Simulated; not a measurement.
bcc Mo (1 1 1) on zinc-blende InSb (1 1 1) (film strained to the substrate, started from cuts of the bulks and a machine-learned relaxation; slabs In4Sb4 and Mo10, which can lie off the formulas)

A periodic stack without vacuum, bcc Mo (1 1 1) on zinc-blende InSb (1 1 1) (film strained to the substrate, started from cuts of the bulks and a machine-learned relaxation; slabs In4Sb4 and Mo10, which can lie off the formulas): substrate slab In4Sb4, film Mo10, surface cells [[0, -1], [1, -1]] and [[1, -1], [1, 0]], film strained by +5.0 and +5.0 %, outermost planes In/Sb and Mo/Mo as cut, which need not be the usual terminations and can put a slab off its formula.

The start was prepared with a machine-learned potential, and the result is one local minimum, with the in-plane cell held and forces under 0.04 eV/Å; the film can end far from its bulk form.

Level of theory: PBE (plane waves to 420 eV, PAW). Scalar-relativistic, without spin–orbit coupling; the runs are not spin-polarised. Its k-point mesh 8×8×1, Fermi–Dirac width 0.05 eV.

The interface area is 19.1 Å². The period comes out as 23.03 Å, the heights between the nearest atoms of the two slabs at the two interfaces comes out as 1.05 and 1.33 Å and the In–Mo contacts across the interfaces within 1.22 times the sum of covalent radii comes out as 8, mean 3.14 Å. The Mo–Sb contacts across the interfaces within 1.22 times the sum of covalent radii is 8, mean 2.99 Å.

```xyz
18
Lattice="4.6867 -0.0088 0.2542 2.3379 4.0530 0.3832 1.1093 2.5759 23.3311" Properties=species:S:1:pos:R:3 pbc="T T T"
In     2.5801     1.9604     0.5300
In     4.7487     2.9739     5.0647
In     6.8444     4.1091     9.1187
In     4.3499     2.5897    11.7819
Sb     4.8380     3.2212     2.1590
Sb     4.7049     0.2119     5.8136
Sb     2.0946     1.3382     9.9032
Sb     6.5840     3.8062    13.9425
Mo     4.1455     5.0517    15.6645
Mo     4.1856     2.3925    14.7777
Mo     6.3884     6.2871    17.6569
Mo     1.7489     3.6413    16.4175
Mo     1.6063     3.4734    19.0548
Mo     3.9998     4.8852    18.2816
Mo     3.8496     4.7095    20.9962
Mo     6.2435     6.1193    20.2738
Mo     6.1103     5.9624    22.7512
Mo     1.4627     3.3116    21.5973
```
